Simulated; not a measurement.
GaSe (P-6m2, No. 187), treated with PBEsol (plane waves, PAW).

Settings: plane-wave cutoff 520 eV, 12×12×2 k mesh (along the axes of the cell as run), Fermi–Dirac smearing 0.01 eV, scalar-relativistic PAW data made under PBE.

Cell (relaxed at this level):

```
CELL_PARAMETERS angstrom
      3.74687     0.00000     0.00000
     -1.87343     3.24488     0.00000
      0.00000     0.00000    16.34030
ATOMIC_POSITIONS crystal
  Ga 0.00000 0.00000 0.07443
  Ga 0.00000 0.00000 0.92557
  Ga 0.66667 0.33333 0.42557
  Ga 0.66667 0.33333 0.57443
  Se 0.66667 0.33333 0.85385
  Se 0.66667 0.33333 0.14615
  Se 0.33333 0.66667 0.64616
  Se 0.33333 0.66667 0.35384
```

Task: Estimate the band gap that the calculation returns.

Result: 
band gap: 1.03 eV (direct)

Note: the cell comes from a level without a dispersion term, which matters for the spacing of layers, chains or molecules; the cell has widely spaced layers and the level no dispersion term, so their spacing and the moduli can rest on weak binding.

Spin–orbit coupling is not included.

Computed values are for the static lattice.

Computing time: very roughly 3 core-minutes.
